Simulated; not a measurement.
Results of r²SCAN0 (PAW) for antifluorite Li2Te.

Settings: plane-wave cutoff 520 eV, 8×8×8 k mesh, Fermi–Dirac smearing 0.01 eV, scalar-relativistic PAW data made under PBE.

The cell has the measured lattice: a = b = c = 6.517 Å, α = β = γ = 90.00°.

Q: Predict the band gap and smallest direct gap on the k points sampled.

A: 
- band gap: 4.10 eV (on the SCF k mesh)
- smallest direct gap on the k points sampled: 4.99 eV

Note: cell and atoms aren't relaxed at this level (pressure -0.4 GPa).

Spin–orbit coupling is not included; with these elements it can move the gap by several tenths of an eV or more.

Static lattice: no zero-point or thermal effects.
